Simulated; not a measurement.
Take a 12-atom supercell of ZrB2 (space group P6/mmm, No. 191; a = 3.168 Å, c = 3.550 Å) at its relaxed geometry as the base.

Level of theory: r2SCAN, scalar-relativistic without spin-orbit coupling.

For the base:

- Pressure = 0.0 GPa

It is then changed as follows: a neutral Li interstitial (started 1.78 Å from the nearest host atom), atoms relaxed at fixed cell, starting from a slightly rattled geometry.

Q: What does the calculation give for the final site of the added atom, largest displacement of a host atom from its site in the perfect cell and pressure after the change?

A: The final site of the added atom is 6 B at 1.72–2.16 Å and 2 Zr at 1.87 Å; the largest displacement of a host atom from its site in the perfect cell comes out as 0.24 Å; the pressure goes from zero to 19.7 GPa.

The cell is small, so the values are those of an ordered compound at a high defect concentration; dilute-limit values will differ. The final runs are not spin-polarised. The defect cell is not spin-polarised.
